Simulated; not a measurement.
Input:

```
CELL_PARAMETERS angstrom
     -0.13020     2.54563     2.54563
      2.54563    -0.13020     2.54563
      2.54563     2.54563    -0.13020
ATOMIC_POSITIONS crystal
  Sr 0.00000 0.00000 0.00000
  O  0.50000 0.50000 0.50000
```

All values below come from PBE, rigid bands (plane waves, PAW, scalar-relativistic). Condition of this run: biaxial stress in (111) of -7.2 GPa (compression positive) (the target of the relaxation). Geometry: cell and atoms relaxed with PBEsol, then loaded as said.

**Question.** Predict the electron conductivity mass along the Cartesian x axis (n e² τ/σ_xx) at 300 K.

**Answer.** 0.54 mₑ.

**Question.** Predict the hole conductivity mass along the Cartesian x axis (n e² τ/σ_xx) at 300 K.

**Answer.** 1.50 mₑ. Symmetry makes x, y and z equal, but the mass isn't isotropic: under this stress holes are lighter along [111] than in the (111) plane.

**Question.** And the band gap?

**Answer.** 3.20 eV at this level; semilocal functionals usually fall short of the measured gap.

Rigid bands, one relaxation time for all states, no polarons. Spin-orbit coupling is left out; where it splits the top of the valence band it changes the hole mass and lowers the gap by about a third of the splitting. Geometry: cell and atoms relaxed with PBEsol.
